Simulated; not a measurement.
Start of a relaxation of (MgTe)4/(CdSe)5 zinc blende (111) superlattice on MgTe (MgTe and CdSe held in this type, which need not be the stable form):

```xyz
18
Lattice="4.6033 0.0000 0.0000 -2.3016 3.9865 0.0000 0.0000 0.0000 32.3547" Properties=species:S:1:pos:R:3 pbc="T T T"
Mg     0.0000     0.0000     0.0000
Te     0.0000     0.0000     2.8189
Mg     0.0000     2.6577     3.7586
Te     0.0000     2.6577     6.5775
Mg     2.3016     1.3288     7.5171
Te     2.3016     1.3288    10.3360
Mg     0.0000     0.0000    11.2757
Te     0.0000     0.0000    14.0946
Cd     0.0000     2.6577    14.9974
Se     0.0000     2.6577    17.5955
Cd     2.3016     1.3288    18.4615
Se     2.3016     1.3288    21.0596
Cd     0.0000     0.0000    21.9256
Se     0.0000     0.0000    24.5237
Cd     0.0000     2.6577    25.3897
Se     0.0000     2.6577    27.9878
Cd     2.3016     1.3288    28.8538
Se     2.3016     1.3288    31.4519
```

All values below come from PBE (plane waves to 420 eV, PAW). Spin–orbit coupling is left out. Its k-point mesh 6×6×1, Fermi–Dirac width 0.01 eV.

Held fixed: cell quantities a, b, angles; free forces relaxed under 0.02 eV/Å.

Problem. What does it relax into, and how much energy is released?

Solution. The energy falls by 0.222 eV, and the end has space group P3m1, which the start had and the run cannot lower.

```xyz
18
Lattice="4.6033 0.0000 0.0000 -2.3016 3.9865 0.0000 0.0000 0.0000 32.1726" Properties=species:S:1:pos:R:3 pbc="T T T"
Mg     0.0000     0.0000    -0.1356
Te     0.0000     0.0000     2.6817
Mg     0.0000     2.6577     3.6192
Te     0.0000     2.6577     6.4356
Mg     2.3016     1.3288     7.3749
Te     2.3016     1.3288    10.1908
Mg     0.0000     0.0000    11.1252
Te     0.0000     0.0000    13.9423
Cd     0.0000     2.6577    14.9595
Se     0.0000     2.6577    17.6427
Cd     2.3016     1.3288    18.3919
Se     2.3016     1.3288    21.0818
Cd     0.0000     0.0000    21.8289
Se     0.0000     0.0000    24.5199
Cd     0.0000     2.6577    25.2646
Se     0.0000     2.6577    27.9561
Cd     2.3016     1.3288    28.7145
Se     2.3016     1.3288    31.4064
```
